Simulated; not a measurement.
Structures of equal composition on the (100) surface of rock-salt TaC: Sc on all Ta sites of the second plane; Sc on all Ta sites of the top plane. The slabs share one bottom face, and each structure is named by its start. These are constructed structures in small cells; real faces may alloy, dewet or reconstruct in larger ones, and not all known structures of the face are among them. Slabs of about 11 Å with all that they carry, Fermi-Dirac smearing of 0.1 eV. Bottom of the slabs: a bare face, its two planes held. Relaxed from the named starts with such symmetry as they have, on meshes of like density; energies extrapolated to zero smearing; no spin-orbit coupling, no U. Spin-polarised runs, if any, are marked in brackets, and their order is one that fits the cell; the others ran without spin.

Host crystal: rock-salt TaC, a metal or without a clear band gap (PBE).

Method: r2SCAN, at the PBE geometry (plane waves to 500 eV, PAW).

Task: Put the candidates in order of energy per 1x1 cell, lowest first, for r2SCAN, at the PBE geometry.

Result: Sc on all Ta sites of the second plane (0.000 eV), Sc on all Ta sites of the top plane (0.383 eV)
